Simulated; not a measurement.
Subject: the energy of one form of KAl13 over another. The value is E(A) − E(B), in meV per atom.

A: KAl13 (Fm-3), 14 atoms in the cell; this is a structure built by hand that this text hasn't matched to a measured one, k-point mesh 8×8×8 on the run's own vectors.
```yaml
crystal:
  lattice:
    - [0.00000, 5.31858, 5.31858]
    - [5.31858, 0.00000, 5.31858]
    - [5.31858, 5.31858, 0.00000]
  atoms:
    - { symbol: Al, position: [0.00000, 0.00000, 0.00000] }
    - { symbol: Al, position: [0.34746, 0.07684, 0.92316] }
    - { symbol: Al, position: [0.92316, 0.65254, 0.34746] }
    - { symbol: Al, position: [0.07684, 0.34746, 0.65254] }
    - { symbol: Al, position: [0.65254, 0.92316, 0.07684] }
    - { symbol: Al, position: [0.07684, 0.92316, 0.34746] }
    - { symbol: Al, position: [0.65254, 0.34746, 0.92316] }
    - { symbol: Al, position: [0.34746, 0.65254, 0.07684] }
    - { symbol: Al, position: [0.92316, 0.07684, 0.65254] }
    - { symbol: Al, position: [0.92316, 0.34746, 0.07684] }
    - { symbol: Al, position: [0.34746, 0.92316, 0.65254] }
    - { symbol: Al, position: [0.65254, 0.07684, 0.34746] }
    - { symbol: Al, position: [0.07684, 0.65254, 0.92316] }
    - { symbol: K, position: [0.50000, 0.50000, 0.50000] }
```

B: KAl13 (Pm-3m), 14 atoms in the cell; this is a structure built by hand that this text hasn't matched to a measured one, k-point mesh 6×6×6 on the run's own vectors.
```
CELL_PARAMETERS angstrom
      6.56943     0.00000     0.00000
      0.00000     6.56943     0.00000
      0.00000     0.00000     6.56943
ATOMIC_POSITIONS crystal
  Al 0.00000 0.00000 0.00000
  Al 0.00000 0.29651 0.29656
  Al 0.00000 0.29651 0.70344
  Al 0.00000 0.70349 0.29656
  Al 0.00000 0.70349 0.70344
  Al 0.29651 0.29656 0.00000
  Al 0.29651 0.70344 0.00000
  Al 0.70349 0.29656 0.00000
  Al 0.70349 0.70344 0.00000
  Al 0.29656 0.00000 0.29651
  Al 0.70344 0.00000 0.29651
  Al 0.29656 0.00000 0.70349
  Al 0.70344 0.00000 0.70349
  K  0.50000 0.50000 0.50000
```

Plane-wave PAW calculations with the program, its default PAW set, cutoff 420 eV, 500 eV for r2SCAN. The structures are at rest with PBE+D3(BJ); other levels are single points on them. Neutral cells; Fermi-Dirac smearing of at most 0.10 eV in the solids, energies taken to zero width. The lattices are those relaxed with PBE+D3(BJ), so at other levels the solids can be strained, which adds to the spread. A dispersion term (D3(BJ), or D4 for r2SCAN) was computed beside these levels and is taken off wherever the name lacks it. No zero-point or thermal terms. No structure search was made; lower ones may exist. No phonons were computed, so the higher form may be unstable once its symmetry is let go.

**Question.** What value does r2SCAN+D4 give?

**Answer.** 128 meV/atom for A less B, so KAl13 (Pm-3m) (B) lies lower.

**Question.** What do the other levels give, and how wide is the spread?

**Answer.** 
```tsv
Method	value (meV/atom)	less r2SCAN+D4
PBE+D3(BJ)	141	13
r2SCAN	123	-5
```

The levels shown span 18 meV/atom, from r2SCAN (123) to PBE+D3(BJ) (141).
